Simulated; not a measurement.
## InN: response to strain

Take InN in the wurtzite structure (space group P6_3mc, No. 186; a = 3.537 Å, c = 5.714 Å) as the base. Axes: x lies along a and z along c of the hexagonal cell.

Strains are applied to the cell and any free atomic positions relax; under biaxial strain the out-of-plane vector relaxes too.

Levels (PAW): PBEsol (420 eV, no spin-orbit coupling); r2SCAN (500 eV, without spin-orbit coupling).

Pressures by level, all at the geometries relaxed with PBEsol:

```tsv
case	PBEsol	r2SCAN
base	0.0 GPa	–
biaxial strain −4.37 %, plane normal [001], relaxed out of plane	8.2 GPa	9.9 GPa
biaxial strain −2.49 %, plane normal [001], relaxed out of plane	4.5 GPa	5.9 GPa
isotropic strain +0.44 %	-1.7 GPa	-0.8 GPa
uniaxial strain ε_yy = −0.44 %	0.6 GPa	–
uniaxial strain ε_yy = +1.41 %	-1.9 GPa	-0.9 GPa
```

Single points use the geometry relaxed with PBEsol. Their cutoffs differ, which shifts pressures a little. The mesh was chosen for an insulator and is coarse wherever the functional closes the gap; real InN is a narrow-gap semiconductor. No phonon test of stability was made. All final runs are without spin polarisation.
